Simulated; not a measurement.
## Ba2ZnN2: pressure series

Base system: Ba2ZnN2 (space group I4/mmm, No. 139; a = 4.124 Å, c = 12.794 Å).

Cell and atoms are relaxed at each pressure.

The values are results of PBEsol (PAW, spin-orbit coupling left out), not measurements.

| pressure (GPa) | volume per atom (Å³/atom) |
|---|---|
| -2 | 22.604 |
| -1 | 22.157 |
| 0 | 21.763 |
| 0.9 | 21.439 |
| 2.1 | 21.048 |
| 9 | ? |
| 15 | 18.175 |
| 22.5 | 17.033 |
| 30 | 16.139 |

Q: Fit the third-order Birch–Murnaghan form P(V) = (3B₀/2)[(V₀/V)^(7/3) − (V₀/V)^(5/3)]·[1 + (3/4)(B₀′ − 4)((V₀/V)^(2/3) − 1)] (squares taken in P) to the rows shown and predict the withheld row.

A: Least squares on the printed values gives V₀ = 21.777 Å³/atom, B₀ = 60.7 GPa, B₀′ = 3.4; this predicts 19.299 Å³/atom, and the run gives 19.323 Å³/atom, 0.024 higher.

A case with no gap was solved on a k-mesh chosen for an insulator, which is coarse for it. Load acts through the strain it causes; cell and atoms are relaxed under it. Whether these cells are dynamically stable was not tested. No other phases were tried under pressure. The final runs are not spin-polarised.
